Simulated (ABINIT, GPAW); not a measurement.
An ABINIT input for a self-consistent single point of Rb2S (Fm-3m, 3 atoms in the cell) (DFT, PBEsol, plane waves, norm-conserving pseudopotentials (PseudoDojo nc-sr-04 PBEsol standard)):

```
# Rb2S, PseudoDojo nc-sr-04 PBEsol standard
pp_dirpath "./"
pseudos "Rb.upf, S.upf"
acell 5.4053561664 5.4053561664 5.4053561664 Angstrom
rprim
        -0.0000000000    0.7071067812    0.7071067812
         0.7071067812    0.0000000000    0.7071067812
         0.7071067812    0.7071067812    0.0000000000
natom 3
ntypat 2
znucl 37 16
typat 1 1 2
xred
         0.7500000000    0.7500000000    0.7500000000
         0.2500000000    0.2500000000    0.2500000000
         0.0000000000    0.0000000000    0.0000000000
ecut 707 eV
ixc -116133
occopt 3
tsmear 0.05 eV
nband 17
kptopt 1
ngkpt 5 5 5
nshiftk 1
shiftk 0 0 0
nstep 80
tolvrs 1.0e-11
prtwf 0
prtden 0
```

### Question
Write the same calculation as an input for GPAW.

### Answer
This is the input that was run; spellings and numerical settings could be chosen otherwise.

```python
from ase import Atoms
from ase.units import GPa
from gpaw import GPAW, PW, FermiDirac

atoms = Atoms(['Rb', 'Rb', 'S'],
              cell=[[0.000000, 3.822164, 3.822164],
                    [3.822164, 0.000000, 3.822164],
                    [3.822164, 3.822164, 0.000000]],
              scaled_positions=[[0.750000, 0.750000, 0.750000],
                                [0.250000, 0.250000, 0.250000],
                                [0.000000, 0.000000, 0.000000]],
              pbc=True)

calc = GPAW(mode=PW(600),
            xc='PBEsol',
            kpts=(5, 5, 5),
            occupations=FermiDirac(0.05),
            nbands=-4,
            convergence={'density': 1e-05, 'energy': 1e-05, 'bands': -2},
            symmetry={'symmorphic': False, 'tolerance': 0.0005},
            maxiter=150,
            txt='-')

atoms.calc = calc

energy = atoms.get_potential_energy()
print('Energy (eV):', round(energy, 6))
forces = atoms.get_forces()
print('Forces (eV/Ang):')
print(forces.round(5))
stress = atoms.get_stress()
print('Stress (GPa, Voigt):', (stress / GPa).round(4))
```

Basis settings and potentials, where a program has them, do not carry over. This input uses DFT PBEsol, plane waves, GPAW PAW datasets PBEsol (made by gpaw-setup). Both were run: pressure 0.20 GPa in ABINIT and 0.23 in GPAW; gap on the mesh 2.058 eV in ABINIT and 2.057 in GPAW.

On ABINIT: the starting cell comes from a database of computed structures (which also holds hypothetical and non-ambient phases and stackings), without a prior relaxation at this level. Its lattice was rescaled by a random factor within 2.5 % of one.

On GPAW: the starting cell comes from a database of computed structures (which also holds hypothetical and non-ambient phases and stackings), without a prior relaxation at this level. Its lattice was rescaled by a random factor within 2.5 % of one.
